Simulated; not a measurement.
Consider the following.

```
CELL_PARAMETERS angstrom
      3.85077     0.00000     0.00000
      0.00000     3.85077     0.00000
      0.00000     0.00000     3.96987
ATOMIC_POSITIONS crystal
  Ba 0.50000 0.50000 0.50000
  Ti 0.00000 0.00000 0.00000
  O  0.50000 0.00000 0.00000
  O  0.00000 0.50000 0.00000
  O  0.00000 0.00000 0.50000
```

Level of theory: PBEsol with spin-orbit coupling, rigid bands (plane waves, PAW). Condition of this run: biaxial strain xx = yy = -3 %, z clamped with spin-orbit coupling. How the cell was made: cell and atoms relaxed with PBEsol, then loaded as said.

Predict the hole conductivity mass (n e² τ/σ) at 300 K, by direction if it differs.

1.00 (x), 1.00 (y), 3.8 (z) mₑ.

What conductivity effective mass do dilute electrons have at 300 K?

0.79 (x), 0.79 (y), 0.46 (z) mₑ.

And the band gap?

1.83 eV at this level; semilocal functionals usually fall short of the measured gap.

Rigid bands, one relaxation time for all states, no polarons.

This is the cubic, paraelectric form of BaTiO3 under strain (space group P4/mmm), with Ti held at the centre of its octahedron. The form stable at room temperature and pressure is polar (space group No. 99), with Ti off centre; that distortion is left out here.
